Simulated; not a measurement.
# Effect of Co → In on Co3W

The parent structure is Co3W (space group P6_3/mmc, No. 194; a = 5.0456 Å, c = 4.0446 Å; weakly magnetic (sensitive to the mesh)).

It is then changed as follows: every Co is replaced by In; the structure is relaxed again.

Method: PBEsol, no SOC. Settings: 9×9×9 k-points, 0.05 eV Fermi–Dirac smearing, for the changed cell.

```json
{
  "volume_per_atom": "19.90 Å³ (base 11.15 Å³)",
  "density": "11.02 g/cm³ (base 13.43 g/cm³)",
  "lattice_parameter_a": "5.978 Å (base 5.046 Å)",
  "c/a ratio": "0.860 (base 0.802)",
  "space_group": "P6_3/mmc (No. 194) (base P6_3/mmc (No. 194))",
  "band_gap": "zero (base zero)"
}
```

Final structure:

```xyz
8
Lattice="5.9784 0.0000 0.0000 -2.9892 5.1774 0.0000 0.0000 0.0000 5.1430" Properties=species:S:1:pos:R:3 pbc="T T T"
In     2.9892     3.4117     1.2857
In     0.0000     1.7657     3.8572
In    -1.4601     4.2946     3.8572
In     4.4493     0.8828     1.2857
In     1.5291     0.8828     1.2857
In     1.4601     4.2946     3.8572
W      0.0000     3.4516     1.2857
W      2.9892     1.7258     3.8572
```

Other magnetic orders, which the real material may have, were not ruled out. Stability against distortions was not tested. As relaxed here, In3W is a hypothetical phase, not in the database extracts checked. Starting moments died away, wholly or in part, for the base; another magnetic solution may exist. Spin-polarised in the final run: base; the other runs are not. In3W has a high density of states at the Fermi level and may be magnetic at this level.
